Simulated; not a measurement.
A 32-atom cell of Zn(S,Se) started in the zinc blende structure, site fractions S 0.625, Se 0.375, short-range order -0.11 in the first shell of the mixed sites (0 is random, a negative value favours unlike neighbours), space group P1 at the end. The mixed sublattice has 16 sites.

The mixing enthalpy is taken against the end members in the zinc blende type, relaxed in the same cell and mesh.

Level of theory: PBE (plane waves to 420 eV, PAW). No spin–orbit coupling; PBE gaps are too small against experiment. Its k-point mesh 3×3×3, Fermi–Dirac width 0.01 eV.

| cell | energy at zero smearing (eV) | PBE gap (eV) |
|---|---|---|
| ZnS | -67563.749 | 2.009 |
| ZnSe | -140632.587 | 1.151 |
| Zn8S5Se3 | -94964.309 | 1.595 |

Task: Work out the mixing enthalpy per mixed site and the interaction parameter Ω of a regular solution, and the gap bowing b.

Result: With x = 6/16 of the second end member, ΔH = [-94964.309 − 10/16 × (-67563.749) − 6/16 × (-140632.587)] / 16 = 16 meV against the separate end members. Ω = ΔH / x(1 − x) = 68 meV, which puts the top of the miscibility gap of this model at Ω / 2k = 390 K. b = [0.625 × 2.009 + 0.375 × 1.151 − 1.595] / x(1 − x) = 0.4 eV, from this one cell.
